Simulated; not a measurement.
A structure of hexagonal WC (1 0 0) on rock-salt MgO (1 1 0) (film strained to the substrate, started from cuts of the bulks and a machine-learned relaxation; slabs Mg20O20 and W12C12, which can lie off the formulas) off equilibrium:

```xyz
64
Lattice="3.0078 0.0000 0.0003 3.0078 8.5072 0.0004 0.2529 1.7729 26.6077" Properties=species:S:1:pos:R:3 pbc="T T T"
Mg     3.7579     8.5071     2.4758
Mg     3.7633     4.2529     2.3958
Mg     2.2440     2.0528     0.9897
Mg     2.2445     6.4524     0.9929
Mg     3.7600     8.5069     5.5137
Mg     3.7598     4.2541     5.4877
Mg     2.2560     2.1335     3.9989
Mg     2.2560     6.3736     4.0005
Mg     3.7601     8.5060     8.5297
Mg     3.7601     4.2557     8.5232
Mg     2.2563     2.1296     7.0165
Mg     2.2563     6.3780     7.0205
Mg     3.7582     8.5025    11.5278
Mg     3.7585     4.2573    11.5305
Mg     2.2555     2.1283    10.0403
Mg     2.2550     6.3794    10.0547
Mg     3.7365     8.5285    14.4976
Mg     3.7358     4.2258    14.5126
Mg     2.2473     2.1311    13.0799
Mg     2.2587     6.3718    13.1163
O      5.2617     8.5064     1.2001
O      2.2654     4.2509     0.9636
O      0.7507     2.1735     2.5103
O      3.7584     6.3324     2.5115
O      5.2636     8.5069     4.0679
O      2.2561     4.2537     4.0068
O      0.7523     2.1324     5.5278
O      3.7600     6.3750     5.5302
O      5.2641     8.5066     7.0467
O      2.2563     4.2547     7.0323
O      0.7524     2.1285     8.5342
O      3.7600     6.3794     8.5423
O      5.2633     8.5041    10.0421
O      2.2555     4.2568    10.0384
O      0.7494     2.1248    11.5113
O      3.7571     6.3812    11.5407
O      5.2561     8.4843    13.0278
O      2.2488     4.2717    13.0224
O      0.7440     2.1330    14.4284
O      3.7824     6.3632    14.5500
W      1.0461     3.1912    17.3889
W      4.0380     6.0408    17.2620
W      4.0622     8.8620    17.4570
C      2.5430     4.6375    17.8635
C      2.5452     7.4148    17.9170
C      2.5518     1.7822    17.9758
W      2.5438     3.2051    19.7326
W      2.5403     6.0281    19.6947
W      5.5559     8.8571    19.7682
C      4.0419     4.6399    20.5511
C      4.0442     7.4153    20.5829
C      1.0413     1.7799    20.5395
W      1.0374     3.2166    22.2264
W      4.0449     6.0204    22.3451
W      4.0465     8.8343    22.2489
C      2.5405     4.6818    23.1483
C      2.5411     7.3601    23.1699
C      2.5436     1.7734    22.9280
W      2.5432     3.1857    24.6972
W      2.5377     6.0290    25.2357
W      5.5504     8.8726    24.7056
C      4.0443     4.5040    25.6513
C      4.0445     7.5503    25.6596
C      1.0392     1.7772    25.2349
```

Level of theory: PBE (plane waves to 420 eV, PAW). Scalar-relativistic, without spin–orbit coupling; the runs are not spin-polarised. Its k-point mesh 9×3×1, Fermi–Dirac width 0.05 eV.

Problem. What forces act on the atoms (eV/Å, in the order given), and what is the pressure?

Solution. 
```json
[
 {"atom": "Mg1", "Fx": "-0.007", "Fy": "-0.002", "Fz": "0.721"},
 {"atom": "Mg2", "Fx": "-0.004", "Fy": "-0.002", "Fz": "0.519"},
 {"atom": "Mg3", "Fx": "0.037", "Fy": "0.193", "Fz": "1.012"},
 {"atom": "Mg4", "Fx": "0.037", "Fy": "-0.194", "Fz": "1.006"},
 {"atom": "Mg5", "Fx": "0.000", "Fy": "-0.002", "Fz": "0.218"},
 {"atom": "Mg6", "Fx": "0.001", "Fy": "0.002", "Fz": "0.180"},
 {"atom": "Mg7", "Fx": "-0.001", "Fy": "0.067", "Fz": "0.335"},
 {"atom": "Mg8", "Fx": "-0.001", "Fy": "-0.069", "Fz": "0.336"},
 {"atom": "Mg9", "Fx": "-0.001", "Fy": "-0.009", "Fz": "-0.102"},
 {"atom": "Mg10", "Fx": "-0.001", "Fy": "0.005", "Fz": "-0.105"},
 {"atom": "Mg11", "Fx": "-0.001", "Fy": "0.010", "Fz": "0.075"},
 {"atom": "Mg12", "Fx": "-0.001", "Fy": "-0.009", "Fz": "0.078"},
 {"atom": "Mg13", "Fx": "-0.007", "Fy": "-0.041", "Fz": "-0.404"},
 {"atom": "Mg14", "Fx": "-0.009", "Fy": "0.035", "Fz": "-0.430"},
 {"atom": "Mg15", "Fx": "-0.002", "Fy": "0.000", "Fz": "-0.318"},
 {"atom": "Mg16", "Fx": "-0.001", "Fy": "-0.005", "Fz": "-0.308"},
 {"atom": "Mg17", "Fx": "-0.005", "Fy": "-0.181", "Fz": "-0.546"},
 {"atom": "Mg18", "Fx": "0.027", "Fy": "0.204", "Fz": "-0.576"},
 {"atom": "Mg19", "Fx": "-0.009", "Fy": "-0.002", "Fz": "-0.556"},
 {"atom": "Mg20", "Fx": "0.015", "Fy": "0.008", "Fz": "-0.368"},
 {"atom": "O21", "Fx": "-0.008", "Fy": "-0.002", "Fz": "-0.840"},
 {"atom": "O22", "Fx": "0.013", "Fy": "0.005", "Fz": "-1.162"},
 {"atom": "O23", "Fx": "-0.006", "Fy": "-0.246", "Fz": "-0.782"},
 {"atom": "O24", "Fx": "-0.004", "Fy": "0.243", "Fz": "-0.780"},
 {"atom": "O25", "Fx": "0.000", "Fy": "0.000", "Fz": "-0.423"},
 {"atom": "O26", "Fx": "-0.001", "Fy": "-0.003", "Fz": "-0.385"},
 {"atom": "O27", "Fx": "0.000", "Fy": "-0.008", "Fz": "-0.208"},
 {"atom": "O28", "Fx": "0.000", "Fy": "0.008", "Fz": "-0.211"},
 {"atom": "O29", "Fx": "-0.001", "Fy": "0.004", "Fz": "-0.093"},
 {"atom": "O30", "Fx": "-0.001", "Fy": "-0.005", "Fz": "-0.094"},
 {"atom": "O31", "Fx": "-0.002", "Fy": "-0.005", "Fz": "0.076"},
 {"atom": "O32", "Fx": "-0.002", "Fy": "0.003", "Fz": "0.063"},
 {"atom": "O33", "Fx": "-0.004", "Fy": "0.018", "Fz": "0.211"},
 {"atom": "O34", "Fx": "-0.003", "Fy": "-0.021", "Fz": "0.219"},
 {"atom": "O35", "Fx": "-0.003", "Fy": "0.004", "Fz": "0.545"},
 {"atom": "O36", "Fx": "0.004", "Fy": "-0.014", "Fz": "0.462"},
 {"atom": "O37", "Fx": "0.005", "Fy": "0.135", "Fz": "0.940"},
 {"atom": "O38", "Fx": "0.013", "Fy": "-0.145", "Fz": "0.955"},
 {"atom": "O39", "Fx": "0.111", "Fy": "0.044", "Fz": "1.029"},
 {"atom": "O40", "Fx": "-0.027", "Fy": "-0.037", "Fz": "0.898"},
 {"atom": "W41", "Fx": "-0.101", "Fy": "0.144", "Fz": "-2.015"},
 {"atom": "W42", "Fx": "0.013", "Fy": "-0.474", "Fz": "-2.565"},
 {"atom": "W43", "Fx": "-0.098", "Fy": "0.202", "Fz": "-1.279"},
 {"atom": "C44", "Fx": "-0.069", "Fy": "0.060", "Fz": "1.957"},
 {"atom": "C45", "Fx": "-0.033", "Fy": "-0.010", "Fz": "1.312"},
 {"atom": "C46", "Fx": "0.056", "Fy": "0.032", "Fz": "0.402"},
 {"atom": "W47", "Fx": "0.012", "Fy": "0.133", "Fz": "0.132"},
 {"atom": "W48", "Fx": "0.034", "Fy": "0.060", "Fz": "0.941"},
 {"atom": "W49", "Fx": "-0.024", "Fy": "-0.243", "Fz": "-0.064"},
 {"atom": "C50", "Fx": "0.053", "Fy": "-0.085", "Fz": "0.275"},
 {"atom": "C51", "Fx": "0.038", "Fy": "0.057", "Fz": "0.087"},
 {"atom": "C52", "Fx": "0.000", "Fy": "-0.035", "Fz": "0.361"},
 {"atom": "W53", "Fx": "0.021", "Fy": "-0.164", "Fz": "-0.118"},
 {"atom": "W54", "Fx": "-0.012", "Fy": "0.140", "Fz": "-0.750"},
 {"atom": "W55", "Fx": "0.012", "Fy": "0.211", "Fz": "-0.315"},
 {"atom": "C56", "Fx": "0.005", "Fy": "-0.729", "Fz": "-0.070"},
 {"atom": "C57", "Fx": "0.003", "Fy": "0.672", "Fz": "-0.105"},
 {"atom": "C58", "Fx": "-0.019", "Fy": "0.028", "Fz": "0.976"},
 {"atom": "W59", "Fx": "-0.003", "Fy": "0.421", "Fz": "1.047"},
 {"atom": "W60", "Fx": "0.017", "Fy": "0.029", "Fz": "-0.438"},
 {"atom": "W61", "Fx": "0.015", "Fy": "-0.444", "Fz": "1.114"},
 {"atom": "C62", "Fx": "-0.026", "Fy": "-0.499", "Fz": "-0.685"},
 {"atom": "C63", "Fx": "-0.039", "Fy": "0.514", "Fz": "-0.680"},
 {"atom": "C64", "Fx": "-0.011", "Fy": "-0.011", "Fz": "-0.705"}
]
```

Pressure: -3.07 GPa.
